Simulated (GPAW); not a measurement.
Short convergence ladders for Zr (P-3m1, 2 atoms in the cell)

```yaml
crystal:
  lattice:
    - [1.62308, -2.81125, 0.00000]
    - [1.62308, 2.81125, 0.00000]
    - [0.00000, 0.00000, 5.17575]
  atoms:
    - { symbol: Zr, position: [0.33333, 0.66667, 0.25966] }
    - { symbol: Zr, position: [0.66667, 0.33333, 0.75000] }
```

Base method: PBE, GPAW PAW datasets PBE (gpaw-data 1.0.1) (plane waves; GPAW).

Base settings: mode = pw; ecut = 600 eV; xc = PBE; kpts = 6 6 3; mesh shift (steps) = 0 0 0; occupations.name = methfessel-paxton; occupations.width = 0.1 eV; occupations.order = 0; nbands = -6; convergence.density = 1e-05 e/electron.

The count of work is k-points × plane waves × bands × iterations; it is no time. Core times come from one kind of shared machine, to one figure; runs under 30 s give none.

**Shifted k-point meshes**

In this ladder: kpts_shift = 0.5 0.5 0.5.

Only quantities that move along the ladder and can be compared are tabulated.

```tsv
kpts	free energy less the last step's (meV/atom)	pressure (GPa)	largest difference of a force vector from the last step's (eV/Å)	count of work / last
2 2 1	636.26	4.38	0.041	0.011
2 2 2	246.39	2.90	0.082	0.014
3 3 2	-20.15	-1.06	0.059	0.023
4 4 3	-12.77	-1.26	0.007	0.080
6 6 3	-14.27	-1.33	0.034	0.20
7 7 4	0.03	-1.23	0.026	0.29
11 11 6	0.00	-1.18	0.000	1.0
```

Coarsest kpts that holds the forces within 0.02 eV/Å: not settled: the last two steps still differ by 0.026 eV/Å, over half the tolerance, so the ladder does not show it.

Coarsest kpts that holds the free energy within 0.5 meV/atom of the last step, with all finer ones: 7 7 4, at 0.29 of the last step's count of work; the step before is off by 14 meV/atom.

Coarsest kpts that holds the pressure within 0.2 GPa of the last step, with all finer ones: 3 3 2, at 0.023 of the last step's count of work; the step before is off by 4.1 GPa.

**The width of Fermi-Dirac smearing**

In this ladder: kpts = 10 10 5; occupations.name = fermi-dirac; occupations.order = default.

Narrow widths need finer meshes than wide ones, so the last steps can hold mesh noise.

Only quantities that move along the ladder and can be compared are tabulated; pressure and forces are left out, as mesh noise rules them at narrow widths.

| occupations.width | free energy less the last step's (meV/atom) | energy extrapolated to zero width less the last step's (meV/atom) |
|---|---|---|
| 1 eV | -2092.42 | -166.19 |
| 0.5 eV | -523.12 | 21.95 |
| 0.3 eV | -163.75 | 17.90 |
| 0.1 eV | 0.00 | 0.00 |

Widest occupations.width that holds the free energy within 5 meV/atom: not settled: the last two steps still differ by 160 meV/atom, over half the tolerance, so the ladder does not show it.

Widest occupations.width that holds the energy extrapolated to zero width within 2 meV/atom: not settled: the last two steps still differ by 18 meV/atom, over half the tolerance, so the ladder does not show it.

The extrapolation to zero width removes most of the smearing's effect on the energy.

**The mesh under tetrahedron occupations**

In this ladder: occupations.name = improved-tetrahedron-method; occupations.width = default; occupations.order = default.

Only quantities that move along the ladder and can be compared are tabulated.

```csv
kpts,free energy less the last step's (meV/atom),pressure (GPa),largest difference of a force vector from the last step's (eV/Å),count of work / last,core time / last (rough)
5 5 3,-4.85,-0.96,0.098,0.029,–
7 7 4,1.21,-1.17,0.000,0.043,–
11 11 6,0.74,-1.12,0.022,0.16,0.1
14 14 8,0.20,-1.11,0.008,0.33,0.4
22 22 12,0.00,-1.11,0.000,1.0,1
```

Coarsest kpts that holds the pressure within 0.1 GPa of the last step, with all finer ones: 7 7 4, at 0.043 of the last step's count of work; the step before is off by 0.16 GPa.

Coarsest kpts that holds the free energy within 1 meV/atom of the last step, with all finer ones: 11 11 6, at 0.16 of the last step's count of work and about 0.1 of the last step's time; the step before is off by 1.2 meV/atom.

On the base run: the starting cell has typed, rounded lattice constants, without a prior relaxation at this level. Its lattice was rescaled by up to half a per cent. One atom was moved a little off its site on purpose. Without a gap this mesh is coarse (it stands for a supercell whose shortest vector is 16 Å).

Left out of this page: 2 runs of the series outside the window shown, repeating another row's setting, or not comparable; 1 run of the series failed or unconverged.
